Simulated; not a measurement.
**Element substitutions in Sb**

Base system: Sb in the A7 type structure (space group R-3m, No. 166).

```cif
data_Sb2
_chemical_formula_sum 'Sb2'
_space_group_name_H-M_alt 'P 1'
_space_group_IT_number 1
_cell_length_a 4.53244
_cell_length_b 4.53244
_cell_length_c 4.53244
_cell_angle_alpha 57.037
_cell_angle_beta 57.037
_cell_angle_gamma 57.037
loop_
_space_group_symop_operation_xyz
  'x, y, z'
loop_
_atom_site_label
_atom_site_type_symbol
_atom_site_fract_x
_atom_site_fract_y
_atom_site_fract_z
_atom_site_occupancy
Sb1 Sb 0.23324 0.23324 0.23324 1
Sb2 Sb 0.76676 0.76676 0.76676 1
```

Each row replaces one element on all its sites; cell and atoms are relaxed.

Calculations: unnamed code, r2SCAN+rVV10, PAW, cutoff 500 eV, no spin-orbit coupling.

```json
[
 {"variant": "base", "space group": "R-3m (No. 166)", "density": "6.59 g/cm³", "shortest interatomic distance": "2.920 Å"},
 {"variant": "Sb → Rh", "space group": "Pm-3m (No. 221)", "density": "10.90 g/cm³", "shortest interatomic distance": "2.503 Å"},
 {"variant": "Sb → In", "space group": "Pm-3m (No. 221)", "density": "6.91 g/cm³", "shortest interatomic distance": "3.021 Å"},
 {"variant": "Sb → P", "space group": "R-3m (No. 166)", "density": "3.26 g/cm³", "shortest interatomic distance": "2.301 Å"},
 {"variant": "Sb → B", "space group": "R-3m (No. 166)", "density": "2.24 g/cm³", "shortest interatomic distance": "1.735 Å"}
]
```

A substituted structure can be a hypothetical phase: it was relaxed in the symmetry of its start and not tested for stability. Run without spin polarisation: Rh.
